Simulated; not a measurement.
Band offsets of ZnS less BeTe at a (111) junction, both in the zinc blende type on the lattice of Si, plain interfaces of two unlike kinds (Te–Zn bonds at one, S–Be bonds at the other), from a 4/5 superlattice relaxed at PBE. Each offset is a single value for the pair of interfaces; either interface alone can differ from it, as unlike polar interfaces can leave fields in the layers. Every level ran on that geometry; hybrids on coarser meshes.

Values marked by level come from PBE (plane waves to 420 eV, PAW); r2SCAN (plane waves to 500 eV, PAW); HSE06 (plane waves to 420 eV, PAW); HSE06 with spin-orbit coupling (plane waves to 420 eV, PAW). Geometries and values that name no level are of the first. Values not marked SOC have no spin–orbit coupling. Its k-point mesh 9×9×1, Fermi–Dirac width 0.01 eV. HSE06 ran on meshes of its own (6×6×2, 6×6×1); its edges and gaps are taken over the mesh and over extra points off it, mostly where PBE has its edges.

| level | valence offset (eV) | conduction offset (eV) | alignment |
|---|---|---|---|
| PBE | -1.30 | – | – |
| r2SCAN | -1.41 | -0.91 | type II |
| HSE06+SOC | ___ | ___ | ___ |

**Question.** Some entries are withheld; supply them.

**Answer.** 
- HSE06+SOC, valence offset (eV): -1.96
- HSE06+SOC, conduction offset (eV): -0.82
- HSE06+SOC, alignment: type II

Against the last row, PBE's valence offset differs by +0.66 eV (PBE less that row).
